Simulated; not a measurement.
Levels about the gap of amorphous Si$_{26}$O$_{46}$ (72 atoms in a cell of 1087 Å³, 2.24 g/cm³; zone centre alone, so wide bands show as single levels with stretches between that a denser mesh fills), at the geometry that PBE relaxed, where it gives 0.0 GPa on a denser mesh. The participation number counts the atoms over which a state spreads; weights are charges in smoothed Voronoi cells. The levels come from a single point, so bond lengths are those of that geometry. Method of the levels: r2SCAN, scalar-relativistic without spin-orbit coupling. Sampling: the zone centre alone; Fermi-Dirac width 0.01 eV; collinear spin, started from moments on atoms (the moments died out, so every level comes once per spin; the table's first and last rows lack their partners of the other spin only because the list is cut there). The usual formal charges leave 12 electrons over, so the level spacing at the Fermi energy parts defect or band states and needn't be the band gap. At PBE the levels at the filled edge of the gap are localised (band-tail or defect states), and the nearest spread-out levels lie 4.3 eV apart at the zone centre.

Preparation: random packing, a CHGNet melt and quench, and a DFT relaxation. O atoms were pushed apart under 1.9 Å during the dynamics, to hinder bonds among them. The hot cell started wider than the set density and was brought back towards it in steps. It is the lowest in DFT energy of 2 quenches. It is a model cell: composition and starting density were chosen by hand, and all elements were melted together. No dispersion term was used. Its density started from a set value of 2.24 and ended at 2.24 g/cm³. The simulated quench (nominally 88 K/ps over its main leg) is rapid and tends to freeze in more defects than a deposited or slowly cooled glass has. Values belong to this one cell and scatter from quench to quench. The volume was free in the relaxation, at fixed shape. Stress components on the final sampling reach 1.7 GPa.

```
E - E(highest filled), eV  filling  spin  participation number        largest on  weight Si  weight O
-------------------------  -------  ----  --------------------  ----------------  ---------  --------
-1.61                       filled    up                   3.6  Si, 1 neighbours       0.54      0.46
-0.88                       filled    up                   2.4  Si, 2 neighbours       0.70      0.30
-0.88                       filled    dn                   2.4  Si, 2 neighbours       0.70      0.30
-0.56                       filled    up                   3.0  Si, 2 neighbours       0.61      0.39
-0.56                       filled    dn                   3.0  Si, 2 neighbours       0.61      0.39
0.00                        filled    up                   7.9  Si, 2 neighbours       0.67      0.33
0.00                        filled    dn                   7.9  Si, 2 neighbours       0.67      0.33
2.99                         empty    up                   3.7  Si, 1 neighbours       0.62      0.38
2.99                         empty    dn                   3.7  Si, 1 neighbours       0.62      0.38
3.01                         empty    up                  11.7  Si, 2 neighbours       0.69      0.31
3.01                         empty    dn                  11.7  Si, 2 neighbours       0.69      0.31
3.18                         empty    dn                  10.5  Si, 2 neighbours       0.67      0.33
3.18                         empty    up                  10.5  Si, 2 neighbours       0.67      0.33
3.27                         empty    dn                   5.3  Si, 2 neighbours       0.65      0.35
```

Most localised among these is the filled level at -0.88 eV, on a Si atom, which has 2 neighbours (O 1.67 Å, O 1.69 Å).
